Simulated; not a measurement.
For BaTiO3 (R3m, No. 160; start mp-5020; the measured low-temperature rhombohedral phase, in hexagonal axes), LDA (PAW) gives:

| Property | Value |
|---|---|
| lattice constant a | 5.576 Å |
| lattice parameter c | 6.841 Å |

What does PBEsol (PAW) give for the same quantities?


- lattice constant a: 5.635 Å (increases by 1.1 %)
- lattice parameter c: 6.926 Å (rises by 1.2 %)

Changes are worked out from the printed values.

Unless a cell is named, each level is at its own relaxed cell (LDA 12.28, PBEsol 12.70 Å³/atom).

Caveats: the relaxation kept the start's symmetry (LDA, PBEsol). The program's density-functional and Hartree–Fock values are scalar-relativistic unless marked +SOC, with PAW data made under PBE.

A start named mp-… is a Materials Project structure, which can be a computed phase never made.
